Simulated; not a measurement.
Cost and result by functional for the surface energy of the (11-21) surface of hcp Zn in its 1x1 cell, outermost plane spacing 0.64 Å in the ideal cut, in the program (plane waves, PAW). Single points on the PBE structure, on one kind of machine; costs are rough ratios of the slab run's core time (references not counted) to the cheapest single point. r2SCAN's cost holds its higher cutoff (500 against 420 eV). Differences are taken against r2SCAN for comparison alone: no measured value is at hand, so the table doesn't rank accuracy.

Slab: 17 atoms, 10.2 Å thick at the start (thin: gaps and levels are the slab's own); k 9x7x1, smearing 0.1 eV, dipole-corrected; all atoms relaxed; no symmetry held; no spin, no spin-orbit, no U. These notes are the PBE run's.

| functional | relative cost | surface energy (J/m²) | less r2SCAN (J/m²) |
|---|---|---|---|
| LDA | 1 | 1.31 | 0.14 |
| PBEsol | 1 | 1.20 | 0.03 |
| RPBE | 1 | 0.74 | -0.43 |
| r2SCAN | 2 | 1.17 | 0.00 |
| PBE (the relaxed run's value) | – | 0.92 | -0.25 |

The values span 0.57 J/m², while the single points' costs differ by a factor of roughly 2. Differences are of unrounded values.

The program is a first-principles code.
